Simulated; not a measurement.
Cell and atoms of liquid or glassy (it is in mid-quench) Ti$_{20}$O$_{38}$: The frame is taken from the quench, at a set temperature of 1885 K (mean kinetic temperature of the ramp that ends there 1837 K), run with the CHGNet potential and a short-range wall. O atoms were pushed apart under 1.9 Å during the dynamics, to hinder bonds among them. The volume is set by the preparation, not predicted. It is a model cell: composition and starting density were chosen by hand, and all elements were melted together. Formal charges leave 4 electrons over. Levels lie close to the Fermi energy in this frame, and no moments were tried. The stretch lasted under a few ps.

```xyz
58
Lattice="8.9357 0.0000 0.0000 0.0000 8.9357 0.0000 0.0000 0.0000 8.9357" Properties=species:S:1:pos:R:3 pbc="T T T"
Ti     3.0938     6.5976     1.9883
Ti     3.1044     1.6893     5.6525
Ti     5.7247     2.7059     7.7784
Ti     3.1702     7.6334     7.6201
Ti     0.9881     0.9515     2.4157
Ti     8.1159     4.3907     1.2405
Ti     0.0716     7.9885     0.4619
Ti     4.0916     1.0726     0.7732
Ti     0.4701     6.4793     3.9989
Ti     5.6533     2.1339     3.7949
Ti     0.9855     0.0742     6.0361
Ti     2.6211     3.8083     0.6595
Ti     7.4168     1.6629     1.0840
Ti     0.0426     2.1082     7.7408
Ti     6.3038     8.1512     2.8229
Ti     6.1594     0.4523     6.5056
Ti     7.8859     4.2696     4.9359
Ti     5.6338     5.5334     3.3005
Ti     2.8217     5.0793     5.4323
Ti     5.4416     5.7955     6.3808
O      0.2182     1.0159     0.4362
O      6.2514     3.8927     3.9573
O      6.1578     0.5466     8.3892
O      5.8863     4.6026     7.4568
O      7.3906     2.8090     8.7478
O      5.8241     2.2796     5.7397
O      8.0441     3.0759     6.2272
O      8.6082     6.1540     0.9023
O      5.0109     6.8405     2.0958
O      2.6704     8.5994     6.0672
O      2.8076     3.3904     6.1423
O      7.5026     6.8597     3.1945
O      1.7385     0.7538     4.3027
O      0.8337     7.9927     2.2619
O      7.4065     8.6645     1.3024
O      5.0588     7.7513     6.9831
O      5.3579     0.8666     2.0653
O      8.4582     1.8850     2.9231
O      4.2163     1.1777     7.4834
O      3.4241     8.1907     0.4056
O      3.8291     2.0840     3.9788
O      4.3090     2.9455     0.2273
O      4.5598     5.5611     4.8237
O      0.7302     3.2605     0.5453
O      6.5440     4.5065     1.8211
O      2.4575     6.6498     3.6895
O      3.7745     4.6855     2.1543
O      1.2654     1.6827     6.5206
O      8.1456     0.7527     6.7812
O      8.7047     4.6823     3.3254
O      0.8846     5.1435     5.3948
O      2.5768     1.5808     1.7341
O      6.7783     5.8797     5.2723
O      1.1339     7.8602     7.9219
O      2.7577     5.5224     0.1491
O      6.3904     0.1589     4.4381
O      3.4746     5.8271     7.0720
O      0.1557     7.7720     5.0686
```

The numbers are results of PBE, scalar-relativistic without spin-orbit coupling (plane waves to 420 eV, PAW), not measurements. Sampling: the zone centre alone; Fermi-Dirac width 0.1 eV; no spin polarisation. One k-point is coarse where levels lie close to the Fermi energy, as here: forces can move by some tenths of an eV/Å on a denser mesh.

Problem. What static pressure (without the ions' kinetic part) does the frame have on this sampling and cutoff?

Solution. 5.21 GPa

Problem. Give the DFT forces beside those of the CHGNet potential, and the mean absolute difference of the components.

Solution. 
```json
[
 {"atom": "Ti1", "Fx": "1.64", "Fy": "-2.44", "Fz": "-1.93", "Fx CHGNet": "0.91", "Fy CHGNet": "-2.40", "Fz CHGNet": "-1.89"},
 {"atom": "Ti2", "Fx": "0.65", "Fy": "-0.95", "Fz": "-0.67", "Fx CHGNet": "0.29", "Fy CHGNet": "-1.42", "Fz CHGNet": "-0.63"},
 {"atom": "Ti3", "Fx": "-2.49", "Fy": "-0.69", "Fz": "-0.76", "Fx CHGNet": "-1.65", "Fy CHGNet": "-0.10", "Fz CHGNet": "-0.81"},
 {"atom": "Ti4", "Fx": "0.91", "Fy": "-0.55", "Fz": "-0.31", "Fx CHGNet": "0.98", "Fy CHGNet": "-0.88", "Fz CHGNet": "-0.59"},
 {"atom": "Ti5", "Fx": "1.21", "Fy": "-0.19", "Fz": "2.97", "Fx CHGNet": "1.06", "Fy CHGNet": "-0.60", "Fz CHGNet": "2.99"},
 {"atom": "Ti6", "Fx": "3.13", "Fy": "3.49", "Fz": "0.81", "Fx CHGNet": "3.09", "Fy CHGNet": "2.81", "Fz CHGNet": "0.74"},
 {"atom": "Ti7", "Fx": "-0.58", "Fy": "-2.61", "Fz": "1.72", "Fx CHGNet": "-0.75", "Fy CHGNet": "-2.55", "Fz CHGNet": "1.67"},
 {"atom": "Ti8", "Fx": "0.20", "Fy": "-0.33", "Fz": "-2.13", "Fx CHGNet": "-0.46", "Fy CHGNet": "-0.18", "Fz CHGNet": "-1.80"},
 {"atom": "Ti9", "Fx": "0.09", "Fy": "-0.19", "Fz": "-2.24", "Fx CHGNet": "0.05", "Fy CHGNet": "-0.88", "Fz CHGNet": "-2.42"},
 {"atom": "Ti10", "Fx": "-0.93", "Fy": "-1.65", "Fz": "2.01", "Fx CHGNet": "-1.23", "Fy CHGNet": "-1.16", "Fz CHGNet": "1.48"},
 {"atom": "Ti11", "Fx": "-3.69", "Fy": "-3.49", "Fz": "-1.25", "Fx CHGNet": "-3.30", "Fy CHGNet": "-3.75", "Fz CHGNet": "-1.66"},
 {"atom": "Ti12", "Fx": "2.13", "Fy": "1.97", "Fz": "1.64", "Fx CHGNet": "1.91", "Fy CHGNet": "2.08", "Fz CHGNet": "1.35"},
 {"atom": "Ti13", "Fx": "-1.47", "Fy": "-6.23", "Fz": "4.11", "Fx CHGNet": "-0.92", "Fy CHGNet": "-5.08", "Fz CHGNet": "4.57"},
 {"atom": "Ti14", "Fx": "-1.42", "Fy": "1.57", "Fz": "-1.01", "Fx CHGNet": "-0.88", "Fy CHGNet": "1.42", "Fz CHGNet": "-0.41"},
 {"atom": "Ti15", "Fx": "1.64", "Fy": "-0.08", "Fz": "-0.57", "Fx CHGNet": "1.75", "Fy CHGNet": "-0.06", "Fz CHGNet": "-0.65"},
 {"atom": "Ti16", "Fx": "-0.41", "Fy": "-0.83", "Fz": "1.00", "Fx CHGNet": "-0.29", "Fy CHGNet": "-1.08", "Fz CHGNet": "0.74"},
 {"atom": "Ti17", "Fx": "0.18", "Fy": "0.18", "Fz": "0.72", "Fx CHGNet": "0.24", "Fy CHGNet": "0.60", "Fz CHGNet": "0.43"},
 {"atom": "Ti18", "Fx": "1.15", "Fy": "-0.46", "Fz": "-1.38", "Fx CHGNet": "1.59", "Fy CHGNet": "-0.74", "Fz CHGNet": "-1.17"},
 {"atom": "Ti19", "Fx": "-1.83", "Fy": "-0.02", "Fz": "1.45", "Fx CHGNet": "-1.69", "Fy CHGNet": "-0.11", "Fz CHGNet": "1.27"},
 {"atom": "Ti20", "Fx": "-1.36", "Fy": "4.89", "Fz": "2.34", "Fx CHGNet": "-1.73", "Fy CHGNet": "5.27", "Fz CHGNet": "1.70"},
 {"atom": "O21", "Fx": "0.30", "Fy": "-0.84", "Fz": "-0.13", "Fx CHGNet": "0.53", "Fy CHGNet": "-0.52", "Fz CHGNet": "-0.33"},
 {"atom": "O22", "Fx": "0.42", "Fy": "-2.67", "Fz": "0.59", "Fx CHGNet": "0.07", "Fy CHGNet": "-2.35", "Fz CHGNet": "0.61"},
 {"atom": "O23", "Fx": "1.23", "Fy": "2.37", "Fz": "0.67", "Fx CHGNet": "1.18", "Fy CHGNet": "2.80", "Fz CHGNet": "0.76"},
 {"atom": "O24", "Fx": "0.67", "Fy": "-2.64", "Fz": "2.25", "Fx CHGNet": "0.91", "Fy CHGNet": "-3.45", "Fz CHGNet": "2.79"},
 {"atom": "O25", "Fx": "-0.29", "Fy": "4.04", "Fz": "-1.81", "Fx CHGNet": "-0.63", "Fy CHGNet": "3.90", "Fz CHGNet": "-2.31"},
 {"atom": "O26", "Fx": "-1.25", "Fy": "-1.49", "Fz": "1.29", "Fx CHGNet": "-1.27", "Fy CHGNet": "-1.64", "Fz CHGNet": "1.57"},
 {"atom": "O27", "Fx": "1.15", "Fy": "1.39", "Fz": "0.62", "Fx CHGNet": "1.01", "Fy CHGNet": "1.48", "Fz CHGNet": "0.55"},
 {"atom": "O28", "Fx": "-0.34", "Fy": "-1.06", "Fz": "-1.18", "Fx CHGNet": "-0.13", "Fy CHGNet": "-0.88", "Fz CHGNet": "-1.44"},
 {"atom": "O29", "Fx": "-0.39", "Fy": "2.00", "Fz": "0.78", "Fx CHGNet": "-0.07", "Fy CHGNet": "1.77", "Fz CHGNet": "0.30"},
 {"atom": "O30", "Fx": "4.09", "Fy": "-1.40", "Fz": "1.11", "Fx CHGNet": "4.16", "Fy CHGNet": "-1.36", "Fz CHGNet": "1.26"},
 {"atom": "O31", "Fx": "0.98", "Fy": "1.92", "Fz": "-0.38", "Fx CHGNet": "0.98", "Fy CHGNet": "2.00", "Fz CHGNet": "-0.51"},
 {"atom": "O32", "Fx": "-1.27", "Fy": "0.23", "Fz": "-0.14", "Fx CHGNet": "-1.57", "Fy CHGNet": "-0.14", "Fz CHGNet": "-0.09"},
 {"atom": "O33", "Fx": "-0.89", "Fy": "1.21", "Fz": "-0.98", "Fx CHGNet": "-1.04", "Fy CHGNet": "1.22", "Fz CHGNet": "-0.89"},
 {"atom": "O34", "Fx": "1.00", "Fy": "0.27", "Fz": "-1.20", "Fx CHGNet": "1.07", "Fy CHGNet": "0.44", "Fz CHGNet": "-0.94"},
 {"atom": "O35", "Fx": "-0.40", "Fy": "-0.80", "Fz": "0.83", "Fx CHGNet": "-0.61", "Fy CHGNet": "-0.78", "Fz CHGNet": "1.06"},
 {"atom": "O36", "Fx": "0.69", "Fy": "-1.22", "Fz": "-0.98", "Fx CHGNet": "0.60", "Fy CHGNet": "-1.22", "Fz CHGNet": "-1.19"},
 {"atom": "O37", "Fx": "0.77", "Fy": "1.77", "Fz": "0.92", "Fx CHGNet": "0.76", "Fy CHGNet": "1.36", "Fz CHGNet": "0.72"},
 {"atom": "O38", "Fx": "-1.60", "Fy": "0.36", "Fz": "-1.62", "Fx CHGNet": "-1.33", "Fy CHGNet": "0.19", "Fz CHGNet": "-1.49"},
 {"atom": "O39", "Fx": "-1.12", "Fy": "1.30", "Fz": "-2.00", "Fx CHGNet": "-1.30", "Fy CHGNet": "1.22", "Fz CHGNet": "-1.89"},
 {"atom": "O40", "Fx": "0.02", "Fy": "0.24", "Fz": "1.27", "Fx CHGNet": "0.01", "Fy CHGNet": "0.16", "Fz CHGNet": "1.52"},
 {"atom": "O41", "Fx": "1.64", "Fy": "0.35", "Fz": "0.36", "Fx CHGNet": "2.23", "Fy CHGNet": "0.49", "Fz CHGNet": "0.33"},
 {"atom": "O42", "Fx": "-0.36", "Fy": "0.17", "Fz": "-0.42", "Fx CHGNet": "0.05", "Fy CHGNet": "-0.35", "Fz CHGNet": "-0.36"},
 {"atom": "O43", "Fx": "-3.00", "Fy": "-0.97", "Fz": "-1.85", "Fx CHGNet": "-3.04", "Fy CHGNet": "-0.91", "Fz CHGNet": "-1.95"},
 {"atom": "O44", "Fx": "1.28", "Fy": "1.84", "Fz": "-0.67", "Fx CHGNet": "1.27", "Fy CHGNet": "1.56", "Fz CHGNet": "-0.42"},
 {"atom": "O45", "Fx": "-1.65", "Fy": "-0.16", "Fz": "-1.10", "Fx CHGNet": "-2.31", "Fy CHGNet": "0.14", "Fz CHGNet": "-0.92"},
 {"atom": "O46", "Fx": "-1.03", "Fy": "-1.10", "Fz": "0.53", "Fx CHGNet": "-0.70", "Fy CHGNet": "-1.00", "Fz CHGNet": "0.58"},
 {"atom": "O47", "Fx": "-1.66", "Fy": "0.64", "Fz": "0.95", "Fx CHGNet": "-1.50", "Fy CHGNet": "0.99", "Fz CHGNet": "1.24"},
 {"atom": "O48", "Fx": "3.33", "Fy": "4.59", "Fz": "1.36", "Fx CHGNet": "3.09", "Fy CHGNet": "4.95", "Fz CHGNet": "1.55"},
 {"atom": "O49", "Fx": "-1.47", "Fy": "-2.06", "Fz": "0.60", "Fx CHGNet": "-2.08", "Fy CHGNet": "-2.13", "Fz CHGNet": "0.62"},
 {"atom": "O50", "Fx": "0.69", "Fy": "-0.46", "Fz": "-1.62", "Fx CHGNet": "0.76", "Fy CHGNet": "-0.51", "Fz CHGNet": "-1.41"},
 {"atom": "O51", "Fx": "0.65", "Fy": "0.97", "Fz": "-0.24", "Fx CHGNet": "0.54", "Fy CHGNet": "1.05", "Fz CHGNet": "0.01"},
 {"atom": "O52", "Fx": "0.53", "Fy": "0.65", "Fz": "-0.93", "Fx CHGNet": "0.68", "Fy CHGNet": "0.64", "Fz CHGNet": "-1.34"},
 {"atom": "O53", "Fx": "3.53", "Fy": "-0.48", "Fz": "-0.70", "Fx CHGNet": "3.58", "Fy CHGNet": "-0.29", "Fz CHGNet": "-0.87"},
 {"atom": "O54", "Fx": "0.58", "Fy": "0.18", "Fz": "-1.16", "Fx CHGNet": "0.59", "Fy CHGNet": "0.12", "Fz CHGNet": "-1.11"},
 {"atom": "O55", "Fx": "-1.80", "Fy": "-0.26", "Fz": "2.04", "Fx CHGNet": "-1.96", "Fy CHGNet": "-0.34", "Fz CHGNet": "2.39"},
 {"atom": "O56", "Fx": "-0.95", "Fy": "0.52", "Fz": "-0.56", "Fx CHGNet": "-0.83", "Fy CHGNet": "0.80", "Fz CHGNet": "-0.24"},
 {"atom": "O57", "Fx": "-1.11", "Fy": "0.13", "Fz": "-2.80", "Fx CHGNet": "-0.80", "Fy CHGNet": "0.37", "Fz CHGNet": "-3.01"},
 {"atom": "O58", "Fx": "-1.71", "Fy": "-0.94", "Fz": "-0.21", "Fx CHGNet": "-1.88", "Fy CHGNet": "-0.99", "Fz CHGNet": "-0.04"}
]
```
(forces in eV/Å)
Mean absolute difference 0.234 eV/Å against an r.m.s. DFT component of 1.64 eV/Å.
